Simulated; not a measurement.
Start from PbF2 in the fluorite structure (space group Fm-3m, No. 225; a = 5.9218 Å). Axes: x, y, z lie along the cube axes.

Level of theory: r2SCAN, PAW, cutoff 500 eV, no spin-orbit coupling, earlier PAW set.

Free-standing slabs (3 atom(s) a layer) normal to [111] with 15 Å of vacuum; in-plane cell held at bulk.

One change was made to it. Results:

| quantity | base | after |
|---|---|---|
| excess energy per area of both faces (slab less bulk energy over the cell's area: twice a surface energy) | – | 0.55 J/m² |
| shortest interatomic distance | 2.564 Å | 2.463 Å |
| smallest direct gap | 5.08 eV | 4.77 eV |
| band gap | 4.94 eV | 4.68 eV |

### Question
Which change produced these results?
A) 3 layers
B) 5 layers
C) 2 layers

### Answer
A, 3 layers. For comparison, the shortest interatomic distance in the other runs: 2 layers gives 2.344 Å; 5 layers gives 2.433 Å.

The excess energy carries the mismatch between the slab's and the bulk's meshes. Spin-orbit coupling, missing from the scalar runs, can matter with Pb. Whether these cells are dynamically stable was not tested.
